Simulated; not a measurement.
Amorphous cells of 8 compositions: the gap between the highest filled and lowest empty level at the zone centre, by PBE and by a single point of HSE06 on the same geometry (PBE, scalar-relativistic without spin-orbit coupling (plane waves to 420 eV, PAW); exact exchange cut at the cells' faces). The networks come from melt-quench runs on the CHGNet potential at compositions and starting densities chosen by hand, with anions pushed apart in the CHGNet dynamics, and DFT then relaxed them. The cells are small and were quenched far faster than real films, so single cells scatter. Defect or tail levels can set these gaps. The rows are the first to finish with both values and no moments.

```json
[
 {"cell": "A (Si20B10N30Hf, 2.70 g/cm3)", "PBE gap x (eV)": "0.65", "HSE06 gap y (eV)": "1.25"},
 {"cell": "B (Si30N40, 2.74 g/cm3)", "PBE gap x (eV)": "0.71", "HSE06 gap y (eV)": "1.75"},
 {"cell": "C (Si30C12N24, 2.83 g/cm3)", "PBE gap x (eV)": "0.81", "HSE06 gap y (eV)": "1.32"},
 {"cell": "D (Si24C16N32, 2.59 g/cm3)", "PBE gap x (eV)": "0.89", "HSE06 gap y (eV)": "1.40"},
 {"cell": "E (Si15B15N35, 2.20 g/cm3)", "PBE gap x (eV)": "1.97", "HSE06 gap y (eV)": "3.20"},
 {"cell": "F (Al30O33N8, 2.86 g/cm3)", "PBE gap x (eV)": "2.25", "HSE06 gap y (eV)": "withheld"},
 {"cell": "G (Hf10Si10O31N6, 5.54 g/cm3)", "PBE gap x (eV)": "3.20", "HSE06 gap y (eV)": "4.47"},
 {"cell": "H (Si27O24N20, 2.71 g/cm3)", "PBE gap x (eV)": "3.32", "HSE06 gap y (eV)": "4.74"}
]
```

### Question
Fit a straight line through the 7 full rows and predict the withheld value for F (Al30O33N8, 2.86 g/cm3).

### Answer
Means: x = 1.650, y = 2.590. Slope = Σ(Δx Δy) / Σ(Δx²) = 10.8 / 8.461 = 1.28; the r.m.s. residual is 0.197. Prediction: 2.590 + 1.28 × (2.25 − 1.650) = 3.36. The run gave 3.59, 0.23 above the line.
